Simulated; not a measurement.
Start from PtS₂ in the CdI2 type structure (space group P-3m1, No. 164; a = 3.584 Å, c = 4.656 Å; layered, stacked along the Cartesian z axis).

Calculations: unnamed code, PBE-D3(BJ), PAW, cutoff 420 eV, no SOC.

For the base:

The volume per atom comes out as 17.26 Å³ and the c/a ratio is 1.299.

The change: a hydrostatic pressure of 30 GPa.

Estimate the effect on the volume per atom.

The volume per atom falls by 3.63 Å³ to 13.63 Å³.

How does this affect the c/a ratio?

The c/a ratio falls by 0.149, from 1.299 to 1.150.

Load acts through the strain it causes; cell and atoms are relaxed under it. No phonon test of stability was made. Competing high-pressure phases were not computed. The final runs are not spin-polarised.
